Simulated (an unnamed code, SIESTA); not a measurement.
**Code comparison for Cd2SeS (P3m1, 4 atoms in the cell)**

Self-consistent single point.

```
Cd2SeS
1.0
    4.29722     0.00000     0.00000
   -2.14861     3.72150     0.00000
    0.00000     0.00000     7.00717
Cd Se S
2 1 1
Cartesian
  0.00000   0.00000   3.43512
  0.00000   2.48100   0.06755
  0.00000   2.48100   4.38474
  0.00000   0.00000   0.85754
```

Shared settings, as the unnamed code writes them: kpoints.mp_grid.grid = 6 6 3; magnetization.spin_orbit = true; scf.occupations.method = fermi_dirac; scf.occupations.width = 0.01 eV. Potentials and cutoffs stand in the table.

```json
[
 {"code": "SIESTA", "model": "GGA PBEsol with spin-orbit coupling, numerical atomic orbitals DZP, PseudoDojo PBEsol fully relativistic norm-conserving potentials (rewritten from UPF to PSML)", "pressure (GPa)": "–", "largest force (eV/Å)": "0.147", "gap on the mesh (eV)": "0.691", "cutoff": "grid 300 Ry"},
 {"code": "unnamed code", "model": "PBEsol with spin-orbit coupling, PAW files made with PBE", "pressure (GPa)": "-3.01", "largest force (eV/Å)": "0.033", "gap on the mesh (eV)": "0.459", "cutoff": "default"}
]
```

Size of the force on each atom (eV/Å): Sizes of forces hide their directions.

```json
[
 {"code": "SIESTA", "Cd1": "0.147", "Cd2": "0.118", "Se3": "0.073", "S4": "0.042"},
 {"code": "unnamed code", "Cd1": "0.033", "Cd2": "0.028", "Se3": "0.002", "S4": "0.007"}
]
```

A dash marks a value that a program does not give, or that is left out as unsure.

Gaps are read on the mesh.

The spread over the programs that give each value: largest force within 0.114 eV/Å; gap on the mesh within 0.232 eV.

SIESTA uses small atom-centred bases, whose incompleteness enters pressures, forces and empty levels differently from a plane-wave cutoff.

The starting cell comes from a database of computed structures (which also holds hypothetical and non-ambient phases and stackings), without a prior relaxation at this level. Its lattice was rescaled by a random factor within 2.5 % of one.

Keys are those of the unnamed code.
